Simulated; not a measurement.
## Effect of Sb on a I site, symmetric start on PbI2

Start from a 12-atom supercell of PbI$_{2}$ in the CdI2 type structure (space group P-3m1, No. 164; a = 4.560 Å, c = 7.054 Å) at its relaxed geometry.

The change: one I atom is replaced by Sb, atoms relaxed at fixed cell.

The values are results of r2SCAN+rVV10/PAW, no spin-orbit coupling, not measurements. Settings: 5×5×5 k-points, 0.01 eV Fermi–Dirac smearing.

```tsv
quantity	base	changed	shift
pressure	0.0 GPa	-0.4 GPa	-0.4 GPa
energy gained by relaxation	–	0.07 eV	–
```

Cost of the whole job for the changed cell (relaxation, final SCF and bands): roughly 60 core-minutes.

Other magnetic orders, which the real material may have, were not ruled out. The cell is small, so the values are those of an ordered compound at a high defect concentration; dilute-limit values will differ. The mesh was chosen for an insulator and is coarse for the gapless case. The defect started on the symmetric site and kept its symmetry, so it may sit on a saddle. The defect cell is spin-polarised and ends with 2.0 μB.
